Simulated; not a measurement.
Sc (P6₂22, No. 180, 6 atoms in the cell; start mp-601273; another form than the element's usual one): bulk modulus B0 by level of theory

No measured value is used here.

```tsv
level (code)	value (GPa)	cell (Å³/atom)
LDA	(withheld)	22.45
PBEsol	52.6	23.70
r²SCAN	52.3	24.98
```

Q: Complete the blanks.

A: 
- LDA, value (GPa): 56.4

The crystal itself was run without spin with LDA, PBEsol, r²SCAN; a magnetic state was not tried in these runs. LDA, PBEsol, r²SCAN: the bulk modulus is −V dP/dV from two relaxed cells at ±2 % in volume. LDA, PBEsol, r²SCAN: the relaxation could not lower the start's symmetry, so the cell can be a saddle point above a distorted one. Each level is taken at its own relaxed cell. Cutoffs differ between the levels. The program's density-functional and Hartree–Fock values are scalar-relativistic unless marked +SOC, with PAW data made under PBE.

A start named mp-… is a Materials Project structure, which need not be a measured phase.
